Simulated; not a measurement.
AlAs under load (space group Imm2), PBEsol with spin-orbit coupling, rigid bands. Condition of this run: uniaxial stress along [110] of 2 GPa (compression positive) (the target of the relaxation). Band gap 1.12 eV, N_c = 1.17e19 cm⁻³ and N_v = 9.63e18 cm⁻³ at 300 K, conductivity masses along z (a = (-0.03, 2.81, 2.86) Å; b = (2.81, -0.03, 2.86) Å; c = (2.79, 2.79, 0.00) Å) of 0.261 mₑ (electrons) and 0.600 mₑ (holes). Take k_BT = 0.02585 eV.

**Question.** What thermal injection velocity √(2k_BT/πm) limits a ballistic channel along the direction named?

**Answer.** 1.05e7 cm/s for electrons and 6.95e6 cm/s for holes, a ratio of √(m_h/m_e) = 1.52, for dilute carriers.

**Question.** What built-in voltage has an abrupt junction with N_A = 1e17 and N_D = 1e17 cm⁻³, all dopants ionised?

**Answer.** V_bi = E_g/e − (k_BT/e) ln(N_c N_v/(N_A N_D)) = 1.12 − 0.02585 × 9.33 = 0.88 V, for the computed gap.

**Question.** A film of it is 3 nm thick, with its normal along the direction named. Estimate the confinement energies in an infinite well.

**Answer.** ħ²π²/(2m t²) = 0.376 eV·nm²/(m/mₑ × t²) gives 160 meV for electrons and 69.6 meV for holes, so the gap would widen to about 1.35 eV. Finite barriers and nonparabolic bands lower this, and with several valleys or bands the heaviest mass along the normal sets the lowest level, not this average.

Rigid bands with the computed gap; masses take one relaxation time for all states.
